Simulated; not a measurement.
Structures of equal composition on the (111) surface of fcc Au: a pseudomorphic layer of W in the host's stacking; a pseudomorphic layer of W in the other hollow. The slabs share one bottom face, and each structure is named by its start. These are constructed structures in small cells; real faces may alloy, dewet or reconstruct in larger ones, and not all known structures of the face are among them. Slabs of six Au layers (about 12 Å) under the W layer, Fermi-Dirac smearing of 0.1 eV. Bottom of the slabs: a bare face, its two planes held. Relaxed from the named starts with such symmetry as they have, on meshes of like density; energies extrapolated to zero smearing; no spin-orbit coupling, no U. Spin-polarised runs, if any, are marked in brackets, and their order is one that fits the cell; the others ran without spin.

All values below come from PBE (plane waves to 420 eV, PAW).

Question: Order them by energy per 1x1 cell (lowest first) at the level PBE.

Answer: a pseudomorphic layer of W in the host's stacking (0.000 eV), a pseudomorphic layer of W in the other hollow (0.027 eV)
